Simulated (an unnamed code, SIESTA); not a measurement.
**YHg2 (P1, 3 atoms in the cell) computed with different codes at matched settings**

Self-consistent single point, at a second geometry (atoms moved at random). First geometry:

```xyz
3
Lattice="4.8015 0.0000 0.0000 -2.4008 4.1582 0.0000 0.0000 0.0000 3.4346" Properties=species:S:1:pos:R:3 pbc="T T T"
Y      0.0000     0.0000     0.0000
Hg     0.0000     2.7722     1.7173
Hg     2.4008     1.3861     1.7173
```

Second geometry:
```
CELL_PARAMETERS angstrom
      4.80153     0.00000     0.00000
     -2.40077     4.15825     0.00000
      0.00000     0.00000     3.43464
ATOMIC_POSITIONS crystal
  Y  0.00413 0.99949 0.00922
  Hg 0.32973 0.66200 0.49088
  Hg 0.66614 0.33851 0.49989
```

Shared settings, as the unnamed code writes them: kpoints.mp_grid.grid = 9 9 11; scf.occupations.method = fermi_dirac; scf.occupations.width = 0.136 eV. Potentials and cutoffs stand in the table.

```json
[
 {"code": "SIESTA", "model": "GGA PBEsol, numerical atomic orbitals DZP, PseudoDojo PBEsol standard norm-conserving potentials (rewritten from UPF to PSML)", "ΔF from the first geometry (meV/atom)": "3.5", "pressure (GPa)": "-3.98", "largest force (eV/Å)": "0.328", "cutoff": "grid 300 Ry"},
 {"code": "unnamed code", "model": "PBEsol, PAW files made with PBE", "ΔF from the first geometry (meV/atom)": "3.8", "pressure (GPa)": "1.06", "largest force (eV/Å)": "0.324", "cutoff": "420 eV"}
]
```

Size of the force on each atom (eV/Å): Sizes of forces hide their directions.

| code | Y1 | Hg2 | Hg3 |
|---|---|---|---|
| SIESTA | 0.147 | 0.305 | 0.328 |
| unnamed code | 0.174 | 0.294 | 0.324 |

On the unnamed code's run: spin-orbit coupling is off.

The spread over the programs that give each value: ΔF from the first geometry within 0.3 meV/atom; pressure within 5.04 GPa; largest force within 0.004 eV/Å.

SIESTA uses small atom-centred bases, whose incompleteness enters pressures, forces and empty levels differently from a plane-wave cutoff. The unnamed code's pressure is given at a fixed set of plane waves, as the other plane-wave codes print theirs; with its correction for the finite basis it is 1.10 GPa.

The starting cell comes from a database of computed structures (which also holds hypothetical and non-ambient phases and stackings), without a prior relaxation at this level. Its lattice was rescaled by a random factor within 2.5 % of one. For this run, on top of that: atoms moved at random.

Keys are those of the unnamed code.
